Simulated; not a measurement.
Base system: BeSe in the zinc blende structure (space group F-43m, No. 216; a = 5.129 Å). Axes: x, y, z lie along the cube axes.

One thing is altered: the cell is stretched by 1.34 % along x with no lateral relaxation; the atoms relax in the strained cell.

Levels (PAW): PBEsol (420 eV, no spin-orbit coupling); r2SCAN (500 eV, no SOC); HSE06 (420 eV, no spin-orbit coupling).

At the geometry relaxed with PBEsol, these levels gave the following band gaps, in shuffled order: (a) 3.06 eV, (b) 3.42 eV, (c) 2.44 eV.

Question: Match each gap to its level.

Answer: (a) r2SCAN; (b) HSE06; (c) PBEsol.

Single points use the geometry relaxed with PBEsol. The hybrid gap comes from the SCF mesh plus the semilocal run's edge points and a few special points and is an upper bound. Stability against distortions was not tested.
